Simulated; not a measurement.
# Worked sum: formation energy of V_Al in Al (fcc, Fm-3m)

Subject: the formation energy of V_Al in Al (fcc, Fm-3m). Reaction: 31 Al (fcc) → cell A.

A: a supercell of 32 sites of Al (fcc, Fm-3m) with one empty Al site amid 12 Al; spin state with PBE: run without spin.

Method: PAW, neutral cells at 0 K with nuclei at rest, on structures from PBE. The program runs with its default PAW set. Other levels take these structures. The lattices are those relaxed with PBE, so at other levels the solids can be strained, which adds to the spread. Larger cells are relaxed from a start prepared with the learned potential CHGNet, on a coarser mesh till forces fall under 0.03 eV/Å, which some starts already meet. Mesh and cell size may move defect energies by 0.1 eV or more. Cell A has symmetry Pm-3m and got no random move, so less symmetric positions, which may lie lower, weren't tried.

Total energies of the cells in eV, at zero smearing width. They compare only within one column; the weights balance every element.

```tsv
cell	atoms	weight	PBE+D3(BJ)	LDA
A: Al:V_Al	31	+1	-16671.95626	-15898.13284
Al (fcc)	32	−31/32	-17210.71879	-16411.73214
```

PBE+D3(BJ): (-16671.95626) − 31/32 × (-17210.71879) = 0.928 eV.

LDA: (-15898.13284) − 31/32 × (-16411.73214) = 0.733 eV.

The D3(BJ) term sums over pairs of atoms and leaves out the screening by a metal's electrons. Here it raises the formation energy well above that of PBE alone.

What follows from the PBE+D3(BJ) value: With the reservoirs of the reaction as written, and without entropy terms or charged states, the share of sites that hold the defect in equilibrium is exp(−0.93 eV/k_BT) = 2.1×10^-5 at 1000 K. This is a formal figure, since Al melts below that temperature, and it carries over the D3(BJ) term's rise in energy.
